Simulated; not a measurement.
# Ag₂S (model structure, started from the CdI2 type, P-3m1, No. 164, 3 atoms in the cell): properties by level of theory

| level (code) | lattice parameter a (Å) | c axis length (Å) | formation enthalpy (eV/atom) |
|---|---|---|---|
| PBE | 4.169 | 3.860 | 0.104 |
| PBEsol | 4.102 | 3.688 | 0.106 |
| PBE-D3(BJ) | 4.138 | 3.677 | 0.095 |

The program's density-functional and Hartree–Fock values are scalar-relativistic unless marked +SOC, with PAW data made under PBE.

A model structure was made by putting elements into a prototype or built by hand; it is no filed structure, need not be a known phase, and can be a saddle point held by its symmetry.

The program is a quantum-chemistry and plane-wave code.
